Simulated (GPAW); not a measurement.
A self-consistent single point of K₃Sr (P1, 4 atoms in the cell) with GPAW.

Method: r2SCAN-D4, GPAW PAW datasets PBE (gpaw-data 1.0.1) (plane waves; GPAW 25.7.0).

```
CELL_PARAMETERS angstrom
      0.00000     5.16585     5.16585
      5.16585     0.00000     5.16585
      5.16585     5.16585     0.00000
ATOMIC_POSITIONS crystal
  K  0.25319 0.25556 0.24053
  K  0.73959 0.76102 0.74698
  K  0.49204 0.50084 0.50293
  Sr 0.01518 0.98259 0.00956
```

Reference input (self-consistent single point, DFT LDA (Perdew-Wang 92), plane waves, GPAW PAW datasets LDA (gpaw-data 1.0.1)): mode = pw; ecut = 600 eV; xc = LDA; kpts = 3 3 3; mesh shift (steps) = 0 0 0; occupations.name = methfessel-paxton; occupations.width = 0.1 eV; occupations.order = 0; nbands = -12; symmetry.symmorphic = false; symmetry.tolerance = 0.0005; maxiter = 100. This run's input differs from it in these lines:

```diff
@@ -1,3 +1,5 @@
 from ase import Atoms
+from ase.calculators.mixing import SumCalculator
 from ase.units import GPa
+from dftd4.ase import DFTD4
 from gpaw import GPAW, PW
@@ -15,3 +17,3 @@
 calc = GPAW(mode=PW(600),
-            xc='LDA',
+            xc='MGGA_X_R2SCAN+MGGA_C_R2SCAN',
             kpts=(3, 3, 3),
@@ -22,3 +24,5 @@
 
-atoms.calc = calc
+disp = DFTD4(method='r2scan')
+
+atoms.calc = SumCalculator([calc, disp])
```

Its files differ too (potentials: GPAW PAW datasets PBE (gpaw-data 1.0.1)).

The program printed (abridged):

```
     iter     time        total  log10-change:
                         energy   eigst   dens
iter:   1 --:--:--   -42.513072
iter:   2 --:--:--   -30.674303   -1.17  -1.38
iter:   3 --:--:--   -30.499214   -2.13  -1.42
iter:   4 --:--:--   -30.151854   -1.32  -1.47
iter:   5 --:--:--   -30.169183   -2.70  -1.77
iter:   6 --:--:--   -30.183941   -2.81  -1.85
iter:   7 --:--:--   -30.181673c  -3.64  -2.55
iter:   8 --:--:--   -30.181649c  -5.14  -2.71
iter:   9 --:--:--   -30.181531c  -4.48  -2.87
iter:  10 --:--:--   -30.181528c  -5.83  -3.18
iter:  11 --:--:--   -30.181516c  -5.98  -3.21
iter:  12 --:--:--   -30.181512c  -5.67  -3.37
iter:  13 --:--:--   -30.181511c  -6.51  -3.99
iter:  14 --:--:--   -30.181507c  -6.79  -3.95
iter:  15 --:--:--   -30.181507c  -7.71c -4.34c
Converged after 15 iterations.

Dipole moment: (1.505335, -5.005083, 0.464995) |e|*Ang

Energy contributions relative to reference atoms: (reference = -135643.529663)

Kinetic:        -23.712045
Potential:      +26.362948
External:        +0.000000
XC:             -30.412961
Entropy (-ST):   -0.017517
Local:           -2.410691
SIC:             +0.000000
--------------------------
Free energy:    -30.190265
Extrapolated:   -30.181507

Showing only first 2 kpts
 Kpt  Band  Eigenvalues  Occupancy
  0    16     -1.20125    2.00000
  0    17      2.46153    0.00000
  0    18      2.46292    0.00000
  0    19      2.46696    0.00000

  1    16     -0.64833    2.00000
  1    17      0.98576    2.00000
  1    18      2.34027    0.00000
  1    19      2.35028    0.00000

Fermi level: 1.79418

No gap
No difference between direct/indirect transitions
Energy (eV): -30.280574

Forces in eV/Ang:
  0 K    -0.00021    0.06163   -0.04554
  1 K    -0.03977    0.08720   -0.00267
  2 K    -0.00929    0.00241    0.03062
  3 Sr    0.04979   -0.15173    0.01747

Stress tensor:
    -0.000777     0.000114     0.000045
     0.000114    -0.000670    -0.000053
     0.000045    -0.000053    -0.000761
Stress (GPa, Voigt): [-0.0677 -0.0506 -0.0652 -0.0084  0.0072  0.0182]
```

The run converged in 15 iterations. GPAW prints stress with tension positive. Against the reference run the pressure goes from -0.60 to 0.06 GPa and the largest force goes from 0.110 to 0.161 eV/Å.

The starting cell comes from a database of computed structures (which also holds hypothetical and non-ambient phases and stackings), without a prior relaxation at this level. Its atoms were displaced at random from the sites of space group no. 225.

Cost on one core of a shared machine: roughly 3 min.
